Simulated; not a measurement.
Reference: CdS (P6_3mc), PBE with spin-orbit coupling, rigid bands (plane waves, PAW); axes and stresses refer to this cell.

```
CdS
1.0
    4.12381     0.00000     0.00000
   -2.06191     3.57133     0.00000
    0.00000     0.00000     6.71000
Cd S
2 2
Cartesian
  0.00000   2.38089  -0.00506
  2.06191   1.19044   3.34994
  0.00000   2.38089   2.52131
  2.06191   1.19044   5.87630
```

* **hole mass along z**: 1.53 mₑ
* **band gap**: 1.22 eV
* **Seebeck coefficient, n-type 1e19 cm⁻³**: -88 μV/K

```json
[
 {"Change": "biaxial stress in the c plane of -0.8 GPa (compression positive)", "hole mass along z": "1.23 mₑ", "band gap": "1.22 eV", "Seebeck coefficient, n-type 1e19 cm⁻³": "[?]"},
 {"Change": "biaxial stress in the c plane of 1.6 GPa (compression positive)", "hole mass along z": "1.65 mₑ", "band gap": "1.19 eV", "Seebeck coefficient, n-type 1e19 cm⁻³": "[?]"},
 {"Change": "biaxial stress in the c plane of 2.4 GPa (compression positive)", "hole mass along z": "1.64 mₑ", "band gap": "1.16 eV", "Seebeck coefficient, n-type 1e19 cm⁻³": "-89 μV/K"},
 {"Change": "uniaxial stress along c of -0.8 GPa (compression positive)", "hole mass along z": "1.65 mₑ", "band gap": "1.18 eV", "Seebeck coefficient, n-type 1e19 cm⁻³": "-88 μV/K"},
 {"Change": "uniaxial stress along c of 1.6 GPa (compression positive)", "hole mass along z": "0.73 mₑ", "band gap": "1.25 eV", "Seebeck coefficient, n-type 1e19 cm⁻³": "[?]"},
 {"Change": "uniaxial stress along c of 3.2 GPa (compression positive)", "hole mass along z": "0.51 mₑ", "band gap": "1.26 eV", "Seebeck coefficient, n-type 1e19 cm⁻³": "-89 μV/K"}
]
```

Task: Complete the blanks.

Result: 
- biaxial stress in the c plane of -0.8 GPa (compression positive), Seebeck coefficient, n-type 1e19 cm⁻³: -88 μV/K
- biaxial stress in the c plane of 1.6 GPa (compression positive), Seebeck coefficient, n-type 1e19 cm⁻³: -89 μV/K
- uniaxial stress along c of 1.6 GPa (compression positive), Seebeck coefficient, n-type 1e19 cm⁻³: -89 μV/K

Masses are for dilute carriers at 300 K, harmonic means over directions unless an axis is named. Seebeck coefficients are for the stated density at 300 K, with one relaxation time for all states and whether or not that doping can be reached. Stresses and pressures are the targets of the relaxation, which used PBEsol for cell and atoms; PBE gives the bands only, and would itself put the reference cell under about 3 GPa.  The structure type is held under load, also where the real crystal would transform.
